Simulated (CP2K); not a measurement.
Input and output of a self-consistent single point for KF (I4mm, 2 atoms in the cell) (CP2K).

Computed with PBE, GAPW, pob-DZVP-rev2 basis, all electrons, non-relativistic (CP2K 2026.2).

The change in words: lattice scaled by 0.98; METHOD: GPW → GAPW; CUTOFF: 550 Ry → 400 Ry; ADDED_MOS: 4 → 6; K/BASIS_SET: DZVP-MOLOPT-SR-GTH-q9 → pob-DZVP-rev2; K/POTENTIAL: GTH-PBE-q9 → ALL; F/BASIS_SET: DZVP-MOLOPT-SR-GTH-q7 → pob-DZVP-rev2; and 1 further keys. Reference geometry:
```
CELL_PARAMETERS angstrom
      3.80194     0.00000     0.00000
      1.90097     3.29257     0.00000
      1.90097     1.09752     3.10427
ATOMIC_POSITIONS crystal
  K  0.00930 0.00930 0.99070
  F  0.50000 0.50000 0.50000
```

Reference input (self-consistent single point, DFT PBE, GPW, DZVP-MOLOPT-SR-GTH basis, GTH-PBE potentials (GTH_POTENTIALS)): CUTOFF = 550 Ry; REL_CUTOFF = 60 Ry; SMEAR/METHOD = FERMI_DIRAC; ELECTRONIC_TEMPERATURE = 580.23 K; KPOINTS/SCHEME = MONKHORST-PACK 3 3 3; XC_FUNCTIONAL = PBE; K/BASIS_SET = DZVP-MOLOPT-SR-GTH-q9; K/POTENTIAL = GTH-PBE-q9; F/BASIS_SET = DZVP-MOLOPT-SR-GTH-q7; F/POTENTIAL = GTH-PBE-q7; METHOD = GPW; EPS_DEFAULT = 1e-11. This run's input differs from it in these lines:

```diff
@@ -9,6 +9,6 @@
   &DFT
-    BASIS_SET_FILE_NAME BASIS_MOLOPT
-    POTENTIAL_FILE_NAME GTH_POTENTIALS
+    BASIS_SET_FILE_NAME BASIS_pob
+    POTENTIAL_FILE_NAME POTENTIAL
     &QS
-      METHOD GPW
+      METHOD GAPW
       EPS_DEFAULT 1E-11
@@ -16,3 +16,3 @@
     &MGRID
-      CUTOFF 550
+      CUTOFF 400
       REL_CUTOFF 60
@@ -24,3 +24,3 @@
       MAX_SCF 100
-      ADDED_MOS 4
+      ADDED_MOS 6
       &DIAGONALIZATION
@@ -63,4 +63,4 @@
     &CELL
-      ABC 3.80193600 3.80193586 3.80193610
-      ALPHA_BETA_GAMMA 60.00000627 60.00000084 59.99999880
+      ABC 3.72589800 3.72589859 3.72589799
+      ALPHA_BETA_GAMMA 60.00000327 59.99999989 60.00000523
       PERIODIC XYZ
@@ -73,8 +73,8 @@
     &KIND K
-      BASIS_SET DZVP-MOLOPT-SR-GTH-q9
-      POTENTIAL GTH-PBE-q9
+      BASIS_SET pob-DZVP-rev2
+      POTENTIAL ALL
     &END KIND
     &KIND F
-      BASIS_SET DZVP-MOLOPT-SR-GTH-q7
-      POTENTIAL GTH-PBE-q7
+      BASIS_SET pob-DZVP-rev2
+      POTENTIAL ALL
     &END KIND
```

The program printed (abridged):

```
 SCF WAVEFUNCTION OPTIMIZATION

  Step     Update method      Time    Convergence         Total energy    Change
     1 NoMix/Diag. 0.20E+00      -     4.50717154      -699.1459972389 -6.99E+02
     2 Broy./Diag. 0.20E+00      -     0.18332962      -698.7341872198  4.12E-01
     3 Broy./Diag. 0.20E+00      -     0.17258418      -699.4210711135 -6.87E-01
     4 Broy./Diag. 0.20E+00      -     0.27384837      -698.9664404217  4.55E-01
     5 Broy./Diag. 0.20E+00      -     0.27244366      -699.9034475914 -9.37E-01
     6 Broy./Diag. 0.20E+00      -     0.29665514      -698.9627683380  9.41E-01
   [... 90 lines left out ...]
    97 Broy./Diag. 0.20E+00      -     0.06088399      -699.4918358734 -2.43E-01
    98 Broy./Diag. 0.20E+00      -     0.05984578      -699.2529373822  2.39E-01
    99 Broy./Diag. 0.20E+00      -     0.05884402      -699.4877195108 -2.35E-01
   100 Broy./Diag. 0.20E+00      -     0.05784263      -699.2568204188  2.31E-01
  Leaving inner SCF loop after reaching   100 steps.

  Overlap energy of the core charge distribution:               0.00000000000000
  Self energy of the core charge distribution:               -359.15393926072323
  Core Hamiltonian energy:                                   -359.43588859235791
  Hartree energy:                                              58.35309153725260
   [... lines left out ...]
  Fermi energy:                                                 0.24018007705626
  Total energy:                                              -699.25682041884147
   [... lines left out ...]
 *  /   \                                                                      *
 * [ABORT]                                                                     *
 *  \___/     SCF run NOT converged. To continue the calculation regardless,   *
 *    |             please set the keyword IGNORE_CONVERGENCE_FAILURE.         *
 *  O/|                                                                        *
 * /| |                                                                        *
 * / \                                                            qs_scf.F:702 *
 *******************************************************************************

 ===== Routine Calling Stack =====

            4 scf_env_do_scf
            3 qs_energies
            2 qs_forces
            1 CP2K
Abort(1) on node 0 (rank 0 in comm 0): application called MPI_Abort(MPI_COMM_WORLD, 1) - process 0
```

The run ended unconverged after 100 iterations. 

The starting cell has typed, rounded lattice constants, without a prior relaxation at this level. Its lattice was rescaled by up to half a per cent. One atom was moved a little off its site on purpose. For this run, on top of that: lattice scaled by 0.98. Values carry the incompleteness of an atom-centred basis.

Cost on one core of a shared machine: roughly 60 s.
